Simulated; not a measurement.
Antifluorite K2O was calculated with PBE0 (PAW).

Run with plane-wave cutoff 460 eV, 8×8×8 k mesh, Fermi–Dirac smearing 0.01 eV, scalar-relativistic PAW data made under PBE.

Computed at the level's own relaxed cell.

Question: Give the computed band gap, volume per atom, pressure derivative B′ of the bulk modulus, smallest direct gap on the k points sampled and equilibrium lattice constant a.

Answer: 
* **band gap**: 3.82 eV (on the SCF k mesh) (indirect)
* **volume per atom**: 21.76 Å³/atom
* **pressure derivative B′ of the bulk modulus**: 4.5
* **smallest direct gap on the k points sampled**: 4.32 eV
* **equilibrium lattice constant a**: 6.392 Å

Measured, for comparison: equilibrium volume per atom 22.26 Å³/atom, lattice constant a 6.440 Å (temperature not stated, not corrected to a static lattice; as tabulated in Syrotyuk et al. (2015), arXiv:1510.06546). Computed (rounded) less measured: equilibrium volume per atom -2.2 %, lattice constant a -0.7 %. A static lattice is as a rule a little smaller and stiffer than an uncorrected measurement, which narrows the difference in the lattice constant a and would widen misses of the other sign.

Computing time: very roughly 13 core-minutes.

The program is a quantum-chemistry and plane-wave code.
